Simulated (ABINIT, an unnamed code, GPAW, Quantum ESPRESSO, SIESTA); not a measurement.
**ZrGa₂ (Cmmm, 6 atoms in the cell) computed with different codes at matched settings**

Self-consistent single point.

```
CELL_PARAMETERS angstrom
      1.97249    -6.39337     0.00000
      1.97249     6.39337     0.00000
      0.00000     0.00000     4.08608
ATOMIC_POSITIONS crystal
  Zr 0.35038 0.64962 0.50000
  Zr 0.64962 0.35038 0.50000
  Ga 0.00000 0.00000 0.50000
  Ga 0.50000 0.50000 0.00000
  Ga 0.17819 0.82181 0.00000
  Ga 0.82181 0.17819 0.00000
```

All programs got the same cell, k-point mesh and kind of occupations (in the unnamed code's words: kpoints.mp_grid.grid = 5 5 5; scf.occupations.method = fermi_dirac; scf.occupations.width = 0.0073 Ry); potentials, basis and cutoffs are each program's usual ones.

| code | model | pressure (GPa) | largest force (eV/Å) | k-points | cutoff |
|---|---|---|---|---|---|
| ABINIT | PBEsol, PAW (JTH v2.0 PBE PAW, files made for PBE) | 0.99 | 0.109 | 27 | 20 Ha |
| Quantum ESPRESSO | PBEsol, PseudoDojo standard norm-conserving (PBESOL) pseudopotentials | 1.12 | 0.108 | 27 | 80 Ry |
| GPAW | PBEsol, GPAW PAW datasets PBEsol (made by gpaw-setup) | 1.10 | 0.102 | 27 | 600 eV |
| SIESTA | GGA PBEsol, numerical atomic orbitals DZP, PseudoDojo PBEsol standard norm-conserving potentials (rewritten from UPF to PSML) | 0.82 | 0.214 | 63 | grid 350 Ry |
| unnamed code | PBEsol, PAW files made with PBE | 0.99 | 0.105 | 27 | default |

The spread over the programs that give each value: pressure within 0.30 GPa; largest force within 0.112 eV/Å.

The starting cell comes from a database of computed structures (which also holds hypothetical and non-ambient phases and stackings), without a prior relaxation at this level. Its lattice was rescaled by a random factor within 2.5 % of one.

Question: Why do the programs differ, and what cannot be compared?

Answer: Differences of this kind can come from the potentials, where these differ, and from what each basis and cutoff leave unconverged. The valence holds different numbers of electrons (ABINIT 76, Quantum ESPRESSO 76, GPAW 36, SIESTA 76, the unnamed code 76). The zero of total energies and Fermi levels follows the potentials and each program's conventions, so they are not compared here. SIESTA uses small atom-centred bases, whose incompleteness enters pressures, forces and empty levels differently from a plane-wave cutoff. The unnamed code's pressure is given at a fixed set of plane waves, as the other plane-wave codes print theirs; with its correction for the finite basis it is 1.02 GPa. The unnamed code's smearing width was typed in Ry to four decimals, so it matches the others to a few per cent. The programs reduce the same mesh by symmetry to different extents, which changes the work and not the result. The plane-wave programs agree closely on the largest force (0.102 to 0.109 eV/Å), while SIESTA's is about twice as large (0.214 eV/Å).

Left out of this page: Elk (not drawn, or without a comparable value); FLEUR (with a known weakness of the program).

Keys are those of the unnamed code.
